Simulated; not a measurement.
The parent structure is HfC in the rock salt structure (space group Fm-3m, No. 225; a = 4.651 Å; relaxed with 0.1 eV smearing).

Computed with an electronic-structure code, PBE, PAW, cutoff 420 eV, scalar-relativistic without spin-orbit coupling.

Base values:

| Property | Value |
|---|---|
| Pressure | 0.0 GPa |

The change: the cell is scaled by 0.9541 in all directions; the atoms relax in the strained cell.

Task: How does this affect the pressure and energy relative to the base?

Result: The pressure goes from zero to 43.5 GPa; the energy rises by 200 meV/atom.

Each relaxation kept the symmetry of its starting cell; stability was not tested. The cell may lie outside the range where this phase exists.
